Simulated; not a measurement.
PBE against r2SCAN: KNbO3, pressure −2 GPa

Start from KNbO$_{3}$ (space group P4mm, No. 99; a = 3.992 Å, c = 4.229 Å).

(Cell as relaxed with PBE.)

Levels (PAW, earlier PAW set): PBE (420 eV, no spin-orbit coupling); r2SCAN (500 eV, without spin-orbit coupling).

Each level relaxes its own structure.

| base | PBE | r2SCAN |
|---|---|---|
| volume per atom | 13.48 Å³ | 12.99 Å³ |
| lattice parameter a | 3.992 Å | 3.975 Å |
| band gap | 1.60 eV | 2.01 eV |

It is then changed as follows: hydrostatic tension (pressure −2 GPa).

| quantity | PBE | r2SCAN |
|---|---|---|
| smallest direct gap | 2.63 eV | 2.91 eV |
| c/a ratio | 1.460 | 1.049 |
| lattice parameter a | 3.846 Å | 3.982 Å |

PBE's smallest direct gap lies 0.28 eV below r2SCAN's; PBE's c/a ratio lies 0.411 above r2SCAN's; PBE's lattice parameter a lies 0.136 Å below r2SCAN's (3.4 %). The two levels end in different states: PBE's cell stretches strongly along c into a supertetragonal shape, while r2SCAN's stays close to its unloaded shape. The differences therefore compare two structures, not one structure at two levels. r2SCAN was not started from the long cell, so it may have such a state too. Neither level is exact; r2SCAN is the comparison here, not a measurement.

Load acts through the strain it causes; cell and atoms are relaxed under it. Stability against distortions was not tested. This is not the structure that KNbO3 has at room temperature and ambient pressure.
